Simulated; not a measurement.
## H on the 1x1 (110) surface of 3C silicon carbide (cut with top plane C + Si), one in a 2x2 cell, started at the site 'hollow C-C-Si-Si'

All values below come from PBE (plane waves to 420 eV, PAW).

Model: 49-atom slab, 7.7 Å thick at the start under the adsorbate (thin: gaps and levels are the slab's own), 3x3x1 mesh, Fermi-Dirac 0.01 eV, dipole correction, 24 atoms held, the rest relaxed; symmetry of the start imposed; spin-polarised, ending with about 1.0 μB a cell; orders that need a larger cell were not tried, no spin-orbit, no U, no dispersion correction. At the end it is bonded to Si. In PBE this state lies 1.04 eV over the lowest of the starts that converged ('over Si at depth 1.5 Å').

The adsorption energy against ½ H2(g) is -0.24 eV and the change of the step from the bottom to the top vacuum level, against the clean slab is -0.11 eV. The energy released by relaxation comes out as 2.08 eV and the height of the binding atom over the mean of the host atoms within 0.3 Å of the top one is 1.326 Å. The magnetic moment of the cell is 1.00 μB, the nearest host atoms of the binding atom comes out as Si at 1.49 Å, C at 2.77 Å, C at 2.77 Å and the largest move of a host atom comes out as 0.37 Å. The note comes out as the adsorbate left its starting site by 1.1 Å and the cost comes out as roughly 15 core-minutes.

A negative adsorption energy means that the adsorbate is more stable on the surface than in its reference.
